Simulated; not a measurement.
A structure of Sn 6H (hcchcc) (a stacking that need not occur in nature) off equilibrium:

```xyz
12
Lattice="4.7073 0.0000 0.0000 -2.3536 4.0766 0.0000 0.0000 0.0000 23.0608" Properties=species:S:1:pos:R:3 pbc="T T T"
Sn     0.0000     0.0000     0.0000
Sn     0.0000     0.0000     2.8826
Sn     0.0000     5.4355     3.8435
Sn     0.0000     5.4355     6.7261
Sn     0.0000     2.7177     7.6869
Sn     0.0000     2.7177    10.5695
Sn     0.0000     0.0000    11.5304
Sn     0.0000     0.0000    14.4130
Sn     0.0000     2.7177    15.3738
Sn     0.0000     2.7177    18.2564
Sn     0.0000     5.4355    19.2173
Sn     0.0000     5.4355    22.0999
```

These are PBE (plane waves to 420 eV, PAW) values and carry that method's errors. Spin–orbit coupling is left out. Its k-point mesh 12×12×2, Fermi–Dirac width 0.01 eV.

### Question
What forces act on the atoms (eV/Å, in the order given), and what is the pressure?

### Answer
```csv
atom,Fx,Fy,Fz
Sn1,0.000,0.000,-0.086
Sn2,0.000,0.000,0.086
Sn3,0.000,0.000,0.024
Sn4,0.000,0.000,-0.013
Sn5,0.000,0.000,0.013
Sn6,0.000,0.000,-0.024
Sn7,0.000,0.000,-0.086
Sn8,0.000,0.000,0.086
Sn9,0.000,0.000,0.024
Sn10,0.000,0.000,-0.013
Sn11,0.000,0.000,0.013
Sn12,0.000,0.000,-0.024
```

Pressure: -0.10 GPa.
